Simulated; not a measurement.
# Mn3Pt, pressure series

The reference is Mn3Pt (space group P6_3/mmc, No. 194; a = 5.153 Å, c = 4.000 Å; non-magnetic; a cell from a computed database, not the cubic antiferromagnetic phase known as Mn3Pt).

Cell and atoms are relaxed at each pressure.

All numbers come from DFT with PBEsol, PAW potentials and a 420 eV plane-wave cutoff, no SOC.

| pressure (GPa) | volume per atom (Å³/atom) |
|---|---|
| -2 | 11.576 |
| -1 | 11.536 |
| 0 | 11.497 |
| 0.3 | ? |
| 1.5 | 11.440 |
| 3 | 11.385 |
| 5 | 11.313 |
| 7.5 | 11.227 |
| 10 | 11.145 |

### Question
Fit the third-order Birch–Murnaghan form P(V) = (3B₀/2)[(V₀/V)^(7/3) − (V₀/V)^(5/3)]·[1 + (3/4)(B₀′ − 4)((V₀/V)^(2/3) − 1)] (squares taken in P) to the rows shown and predict the withheld row.

### Answer
Least squares on the printed values gives V₀ = 11.497 Å³/atom, B₀ = 298 GPa, B₀′ = 4.9; this predicts 11.486 Å³/atom, and the run gives 11.486 Å³/atom, in agreement.

Load acts through the strain it causes; cell and atoms are relaxed under it. Whether these cells are dynamically stable was not tested. Competing high-pressure phases were not computed. Starting moments died away, wholly or in part, for the base; another magnetic solution may exist. The final runs are not spin-polarised, so the volumes and B₀ describe a non-magnetic state and should not be taken for those of real, antiferromagnetic Mn3Pt, whose Mn moments expand and soften the lattice.
